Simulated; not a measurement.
For SnTe (model structure, from the WC type, P-6m2, No. 187), PBE-D3(BJ) (plane waves, PAW) gives:

```
Property               Value
-------------------  -------
lattice parameter a  4.154 Å
lattice parameter c  4.156 Å
```

The PBE-D3(BJ) run warned that a distance in its relaxed cell lies near a switch of the dispersion term, which can move the cell.

Problem. What does r²SCAN (PAW) give for the same quantities?

Solution. 
- lattice constant a: 4.237 Å (grows by 2.0 %)
- lattice parameter c: 4.160 Å (grows by 0.1 %)

Changes are worked out from the printed values.

Unless a cell is named, each level is at its own relaxed cell (PBE-D3(BJ) 31.06, r²SCAN 32.34 Å³/atom).

The program's density-functional and Hartree–Fock values are scalar-relativistic unless marked +SOC, with PAW data made under PBE.

A model structure was made by putting elements into a prototype or built by hand; it is no filed structure, need not be a known phase, and can be a saddle point held by its symmetry.
